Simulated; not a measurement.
**Na: alloy series**

Base system: Na in the bcc (W type) structure (space group Im-3m, No. 229; a = 4.222 Å).

The other end (x = 1) is Li in the bcc (W type) structure (space group Im-3m, No. 229): 21.03 Å³/atom, gap zero.

Li replaces a fraction x of Na; each row is one arrangement (x, atoms in the cell, starting space group or random), fully relaxed.

Method: r2SCAN (PAW; 500 eV plane waves; without spin-orbit coupling).

Notes on the quantities. mixing energy: to 0.01 eV only: unlike meshes or grids; deviation of the volume from the linear: Vegard-type) interpolation.

| variant | mixing energy | deviation of the volume from the linear | density |
|---|---|---|---|
| base | – | – | 1.01 g/cm³ |
| x(Li) = 0.25, 4 atoms, Fm-3m | +0.03 eV/atom | ? | 0.94 g/cm³ |
| x(Li) = 0.25, 4 atoms, R-3m | +0.03 eV/atom | -0.1 % | 0.94 g/cm³ |
| x(Li) = 0.333, 3 atoms, P-3m1 | +0.04 eV/atom | -0.2 % | 0.91 g/cm³ |
| x(Li) = 0.5, 2 atoms, Pm-3m | +0.05 eV/atom | +0.4 % | 0.84 g/cm³ |
| x(Li) = 0.667, 3 atoms, P-3m1 | +0.05 eV/atom | -0.1 % | 0.77 g/cm³ |
| x(Li) = 0.75, 4 atoms, P4/mmm | +0.04 eV/atom | -0.2 % | 0.72 g/cm³ |

Problem. Some entries are withheld; estimate them.

Solution. 
- x(Li) = 0.25, 4 atoms, Fm-3m, deviation of the volume from the linear: 0.0 %

These are small ordered cells, not random alloys; other orderings at the same x differ. No phonon test of stability was made.
